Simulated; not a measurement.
```yaml
crystal:
  lattice:
    - [0.00000, 0.01341, 8.20395]
    - [8.20626, 0.00000, 0.00000]
    - [0.00000, 8.20395, 0.01341]
  atoms:
    - { symbol: Mg, position: [0.75000, 0.75190, 0.75000] }
    - { symbol: Mg, position: [0.75000, 0.24830, 0.25000] }
    - { symbol: Mg, position: [0.25000, 0.24814, 0.75000] }
    - { symbol: Mg, position: [0.25000, 0.75190, 0.25000] }
    - { symbol: Mg, position: [0.50184, 0.49792, 0.49816] }
    - { symbol: Mg, position: [0.50184, 0.00173, 0.00184] }
    - { symbol: Mg, position: [0.99816, 0.00173, 0.49816] }
    - { symbol: Mg, position: [0.99816, 0.49792, 0.00184] }
    - { symbol: Al, position: [0.37506, 0.12500, 0.37491] }
    - { symbol: Ga, position: [0.37678, 0.62642, 0.87678] }
    - { symbol: Al, position: [0.87312, 0.62368, 0.37312] }
    - { symbol: Al, position: [0.87491, 0.12500, 0.87506] }
    - { symbol: Al, position: [0.12374, 0.37301, 0.37323] }
    - { symbol: Al, position: [0.12438, 0.87892, 0.87562] }
    - { symbol: Al, position: [0.62504, 0.87508, 0.37496] }
    - { symbol: Al, position: [0.62677, 0.37301, 0.87626] }
    - { symbol: Al, position: [0.37626, 0.37301, 0.12677] }
    - { symbol: Al, position: [0.37562, 0.87892, 0.62438] }
    - { symbol: Al, position: [0.87496, 0.87508, 0.12504] }
    - { symbol: Al, position: [0.87323, 0.37301, 0.62374] }
    - { symbol: Al, position: [0.12494, 0.12500, 0.12509] }
    - { symbol: Ga, position: [0.12322, 0.62642, 0.62322] }
    - { symbol: Al, position: [0.62688, 0.62368, 0.12688] }
    - { symbol: Al, position: [0.62509, 0.12500, 0.62494] }
    - { symbol: O, position: [0.36072, 0.36018, 0.36212] }
    - { symbol: O, position: [0.36036, 0.87077, 0.86036] }
    - { symbol: O, position: [0.86117, 0.86090, 0.36117] }
    - { symbol: O, position: [0.86212, 0.36018, 0.86072] }
    - { symbol: O, position: [0.61156, 0.88986, 0.61136] }
    - { symbol: O, position: [0.61255, 0.38689, 0.11255] }
    - { symbol: O, position: [0.10902, 0.38140, 0.60902] }
    - { symbol: O, position: [0.11136, 0.88986, 0.11156] }
    - { symbol: O, position: [0.36706, 0.64364, 0.63294] }
    - { symbol: O, position: [0.36182, 0.13803, 0.13991] }
    - { symbol: O, position: [0.86009, 0.13803, 0.63818] }
    - { symbol: O, position: [0.86113, 0.63858, 0.13887] }
    - { symbol: O, position: [0.61993, 0.60892, 0.89183] }
    - { symbol: O, position: [0.61165, 0.11087, 0.38835] }
    - { symbol: O, position: [0.11024, 0.11307, 0.88976] }
    - { symbol: O, position: [0.10817, 0.60892, 0.38007] }
    - { symbol: O, position: [0.63788, 0.36018, 0.63928] }
    - { symbol: O, position: [0.63883, 0.86090, 0.13883] }
    - { symbol: O, position: [0.13964, 0.87077, 0.63964] }
    - { symbol: O, position: [0.13928, 0.36018, 0.13788] }
    - { symbol: O, position: [0.88844, 0.88986, 0.88864] }
    - { symbol: O, position: [0.88745, 0.38689, 0.38745] }
    - { symbol: O, position: [0.39098, 0.38140, 0.89098] }
    - { symbol: O, position: [0.38864, 0.88986, 0.38844] }
    - { symbol: O, position: [0.63887, 0.63858, 0.36113] }
    - { symbol: O, position: [0.63991, 0.13803, 0.86182] }
    - { symbol: O, position: [0.13818, 0.13803, 0.36009] }
    - { symbol: O, position: [0.13294, 0.64364, 0.86706] }
    - { symbol: O, position: [0.88007, 0.60892, 0.60817] }
    - { symbol: O, position: [0.88835, 0.11087, 0.11165] }
    - { symbol: O, position: [0.38976, 0.11307, 0.61024] }
    - { symbol: O, position: [0.39183, 0.60892, 0.11993] }
```

Calculation: PBE (plane waves to 420 eV, PAW). Spin–orbit coupling is left out; PBE gaps are too small against experiment. Its k-point mesh 3×3×3, Fermi–Dirac width 0.01 eV.

Q: Give the composition and order of this alloy cell, and its volume, bond lengths and gap.

A: A 56-atom cell of Mg(Al,Ga)2O4 started in the spinel structure, site fractions Al 0.875, Ga 0.125, short-range order +0.05 in the first shell of the mixed sites (0 is random, a negative value favours unlike neighbours), space group Cmm2 at the end, an ordered arrangement that its symmetry holds.
| Property | Value |
|---|---|
| volume per atom | 9.86 Å³ |
| Al–O bonds | 1.940 Å on average, from 1.929 to 1.952 (84) |
| Mg–O bonds | 1.965 Å on average, from 1.960 to 1.970 (32) |
| Ga–O bonds | 2.009 Å on average, from 2.004 to 2.017 (12) |
| PBE gap over the mesh and listed points off it | 4.71 eV |
